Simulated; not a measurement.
Zinc-blende HgSe held on (001) zinc-blende HgS (metacinnabar) takes an in-plane strain of -4.28 % and relaxes by +5.98 % along the normal; a/√2 of the free crystal is 4.428 Å.

Level of theory: PBE (plane waves to 420 eV, PAW). Scalar-relativistic, without spin–orbit coupling. Its k-point mesh 7×7×5, Fermi–Dirac width 0.01 eV.

Find the Poisson ratio that this response implies and the critical thickness by Matthews and Blakeslee for 60° dislocations in a single layer, h = b (1 − ν/4) [ln(h/b) + 1] / [4π f (1 + ν)].

ε⊥/ε∥ = −2ν/(1 − ν) gives ν = 0.41 (an average over this finite strain, with about 0.1 % of mesh error in the strains). With b = a/√2 = 4.43 Å and f = 0.0428, iteration ends at h ≈ 9 Å. The formula is an equilibrium bound; grown layers often stay strained beyond it. At only about two Burgers vectors, this continuum estimate is rough and says little more than that the layer can be just a few atomic planes thick.
